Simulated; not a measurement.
```yaml
crystal:
  lattice:
    - [4.67520, 0.00000, 0.00000]
    - [0.00000, 7.66540, 0.00000]
    - [0.00000, 0.00000, 31.86327]
  atoms:
    - { symbol: Mg, position: [0.00000, 0.00097, 0.00071] }
    - { symbol: Te, position: [0.00000, 0.37206, 0.00221] }
    - { symbol: Mg, position: [0.50000, 0.50096, 0.04168] }
    - { symbol: Te, position: [0.50000, 0.87246, 0.04038] }
    - { symbol: Mg, position: [0.50000, 0.00045, 0.12349] }
    - { symbol: Te, position: [0.50000, 0.37281, 0.12486] }
    - { symbol: Mg, position: [0.00000, 0.50056, 0.16480] }
    - { symbol: Te, position: [0.00000, 0.87283, 0.16342] }
    - { symbol: Mg, position: [0.00000, 0.00056, 0.24655] }
    - { symbol: Te, position: [0.00000, 0.37283, 0.24793] }
    - { symbol: Mg, position: [0.50000, 0.50045, 0.28787] }
    - { symbol: Te, position: [0.50000, 0.87281, 0.28649] }
    - { symbol: Mg, position: [0.50000, 0.00096, 0.36967] }
    - { symbol: Te, position: [0.50000, 0.37246, 0.37098] }
    - { symbol: Mg, position: [0.00000, 0.50097, 0.41064] }
    - { symbol: Te, position: [0.00000, 0.87206, 0.40915] }
    - { symbol: Cd, position: [0.00000, 0.00162, 0.49378] }
    - { symbol: Te, position: [0.00000, 0.37692, 0.49387] }
    - { symbol: Cd, position: [0.50000, 0.50168, 0.53639] }
    - { symbol: Te, position: [0.50000, 0.87649, 0.53623] }
    - { symbol: Cd, position: [0.50000, 0.00228, 0.62092] }
    - { symbol: Te, position: [0.50000, 0.37678, 0.62105] }
    - { symbol: Cd, position: [0.00000, 0.50228, 0.66337] }
    - { symbol: Te, position: [0.00000, 0.87685, 0.66328] }
    - { symbol: Cd, position: [0.00000, 0.00228, 0.74798] }
    - { symbol: Te, position: [0.00000, 0.37685, 0.74807] }
    - { symbol: Cd, position: [0.50000, 0.50228, 0.79043] }
    - { symbol: Te, position: [0.50000, 0.87678, 0.79030] }
    - { symbol: Cd, position: [0.50000, 0.00168, 0.87496] }
    - { symbol: Te, position: [0.50000, 0.37649, 0.87512] }
    - { symbol: Cd, position: [0.00000, 0.50162, 0.91757] }
    - { symbol: Te, position: [0.00000, 0.87692, 0.91749] }
```

These are PBE (plane waves to 420 eV, PAW) values and carry that method's errors. Spin–orbit coupling is left out; with elements this heavy it can move edges by tenths of an eV. Its k-point mesh 5×3×1, Fermi–Dirac width 0.01 eV.

Q: This cell holds two materials in layers. Name them, and give its gap and band alignment.

A: A (10-10) superlattice of 4 layers of MgTe and 4 of CdTe (both in the wurtzite type), in-plane lattice that of CdTe; the cell holds Mg8Te16Cd8 (MgTe and CdTe held in this type, which need not be the stable form). Offsets are the edge of CdTe less that of MgTe.
The strain of bulk MgTe held on this lattice, in plane and along the normal is +1.44 and +2.21 %, then -1.71 %, the PBE gap of the superlattice over the mesh and listed points off it comes out as 1.03 eV and the valence offset, CdTe less MgTe (PBE) is +0.47 eV.
